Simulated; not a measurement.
## How far PBE and PBEsol part for HfO2, pressure 0.9 GPa

Base system: HfO$_{2}$ (space group P2_1/c, No. 14; a = 5.162 Å, b = 5.213 Å, c = 5.353 Å, α = 90.00°, β = 99.66°, γ = 90.00°).

(Cell as relaxed with PBE.)

Levels (PAW, earlier PAW set): PBE (420 eV, scalar-relativistic without spin-orbit coupling); PBEsol (420 eV, without spin-orbit coupling).

Each level relaxes its own structure.

| base | PBE | PBEsol |
|---|---|---|
| volume per atom | 11.83 Å³ | 11.43 Å³ |
| band gap | 4.04 eV | 3.97 eV |

Now apply this change: a hydrostatic pressure of 0.9 GPa.

```json
[
 {"quantity": "valence-band top at Γ (three highest levels, from the VBM)", "PBE": "0.00, -0.21, -0.51 eV", "PBEsol": "[?]"},
 {"quantity": "smallest direct gap", "PBE": "4.13 eV", "PBEsol": "[?]"},
 {"quantity": "shortest interatomic distance", "PBE": "2.051 Å", "PBEsol": "[?]"},
 {"quantity": "band gap", "PBE": "4.04 eV", "PBEsol": "[?]"}
]
```

Task: Predict the PBEsol column.

Result: 
- valence-band top at Γ (three highest levels, from the VBM), PBEsol: 0.00, -0.17, -0.48 eV
- smallest direct gap, PBEsol: 4.08 eV
- shortest interatomic distance, PBEsol: 2.039 Å
- band gap, PBEsol: 3.98 eV

PBE's smallest direct gap lies 0.05 eV above PBEsol's; PBE's shortest interatomic distance lies 0.012 Å above PBEsol's (0.6 %); PBE's band gap lies 0.06 eV above PBEsol's. Neither level is exact; PBEsol is the comparison here, not a measurement.

With Hf present, leaving out spin-orbit coupling can change the band edges. Load acts through the strain it causes; cell and atoms are relaxed under it. Stability against distortions was not tested.
